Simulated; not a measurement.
Surface energy of the (100) surface of cubic BaZrO3 in its 1x1 cell (cut with top plane Ba + O, bottom plane 2 O + Zr), relaxed from an ideal cut (the real face may reconstruct), with unlike faces, outermost plane spacing 2.11 Å in the ideal cut, from a spin-polarised start, worked from total energies, which count from the potentials' own zero.

All values below come from PBE (plane waves to 420 eV, PAW).

Slab: 15 atoms, Ba3O9Zr3, 10.6 Å thick at the start; k 6x6x1, smearing 0.025 eV, dipole-corrected; all atoms relaxed; start symmetry kept, larger cells not searched; spin-polarised from one start with parallel moments (other orders not tried), no spin-orbit, no U. The starting moment vanished.

```tsv
quantity	value
slab, Ba3O9Zr3	-35531.9277 eV
bulk cell, BaO3Zr, on the slab's in-plane mesh	-11844.6945 eV
area of one face	17.870 Å²
```

Question: What surface energy follows, as the mean over the slab's two faces?

Answer: the slab holds N = 3 bulk cells, so E(slab) − N·E(bulk) = 2.156 eV. Divided by 2A = 35.74 Å² this is 60.3 meV/Å², and with 1 eV/Å² = 16.02 J/m², γ = 0.97 J/m².
